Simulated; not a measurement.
Relaxation of the outer planes of the (100) surface of NbP in its 1x1 cell (cut with top plane 2 Nb + 2 P, bottom plane 2 Nb + 2 P), outermost plane spacing 1.67 Å in the ideal cut.

These are PBE (plane waves to 420 eV, PAW) values and carry that method's errors.

Model: 28-atom slab, Nb14P14, 10.0 Å thick at the start (thin: gaps and levels are the slab's own), 11x4x1 mesh, Fermi-Dirac 0.1 eV, dipole correction, all atoms relaxed; held to the start's symmetry, so lower structures may exist; no spin, no spin-orbit, no U.

```
plane       atoms  bulk spacing to the next (Å)  relaxed spacing (Å)  change (%)         rumpling (Å)
-----  ----------  ----------------------------  -------------------  ----------  -------------------
1      2 Nb + 2 P                         1.673                1.582        -5.5   0.10 (P outermost)
2      2 Nb + 2 P                         1.673                1.698         1.4  0.18 (Nb outermost)
```
